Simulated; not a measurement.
# LaSb: pressure series

Start from LaSb in the rock salt structure (space group Fm-3m, No. 225; a = 6.4527 Å).

Cell and atoms are relaxed at each pressure.

Calculations: DFT with PBEsol, PAW potentials and a 420 eV plane-wave cutoff, spin-orbit coupling left out.

Notes on the quantities. enthalpy: H = E + PV relative to the base's energy.

```tsv
case	enthalpy	lattice parameter a
base	–	6.453 Å
pressure −2 GPa	-0.43 eV/atom	6.535 Å
pressure −1 GPa	-0.21 eV/atom	6.492 Å
pressure 0.3 GPa	+0.06 eV/atom	6.441 Å
pressure 0.7 GPa	+0.15 eV/atom	6.427 Å
pressure 1.5 GPa	+0.31 eV/atom	6.399 Å
pressure 3 GPa	+0.61 eV/atom	6.351 Å
pressure 5 GPa	+1.01 eV/atom	6.293 Å
pressure 7.5 GPa	+1.49 eV/atom	6.229 Å
pressure 10 GPa	+1.95 eV/atom	6.172 Å
```

Load acts through the strain it causes; cell and atoms are relaxed under it. No phonon test of stability was made. Competing high-pressure phases were not computed. The final runs are not spin-polarised.
